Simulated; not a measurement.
# What uniaxial strain ε_yy = +4.00 % does to Te

Take Te (space group P3_121, No. 152; a = 4.521 Å, c = 5.955 Å; made of chains) as the base. Axes: x lies along a and z along c of the hexagonal cell.

Perturbation: uniaxial strain ε_yy = +4.00 %, all other strain components held at zero; the atoms relax in the strained cell.

All numbers come from PBE/PAW, spin-orbit coupling left out, earlier PAW set. Settings: 9×9×6 k-points, 0.05 eV Fermi–Dirac smearing.

The volume per atom goes up by 1.406 Å³, from 35.14 Å³ to 36.54 Å³ and the space group becomes C2 (No. 5) (base: P3_121 (No. 152)). The shortest interatomic distance decreases by 0.0246 Å, from 2.889 Å to 2.865 Å and the energy increases by 3.9 meV/atom. The pressure (mean of the normal stresses, compression positive) goes from zero to -0.54 GPa and the band gap goes up by 0.08 eV (0.23 eV → 0.31 eV) (an upper bound: an edge found on the path is not a true extremum; the changed cell). The largest internal atomic displacement is 0.054 Å and the stress (xx, yy, zz, yz, xz, xy; compression positive) comes out as (-0.22, -0.78, -0.60, 0.25, 0.00, 0.00) GPa.

Final structure:

```
Te
1.0
    4.52111     0.00000     0.00000
   -2.26056     4.07201     0.00000
    0.00000     0.00000     5.95492
Te
3
Direct
  0.26636   0.00000   0.33333
  0.99425   0.25485   0.66754
  0.73939   0.74515   0.99913
```

Spin-orbit coupling, missing from the scalar runs, can matter with Te. Whether these cells are dynamically stable was not tested. No dispersion term is included, though the crystal is made of layers, chains or molecules, so its spacings can come out too wide. A zero or small gap of Te can be the functional's error rather than a property of the material.
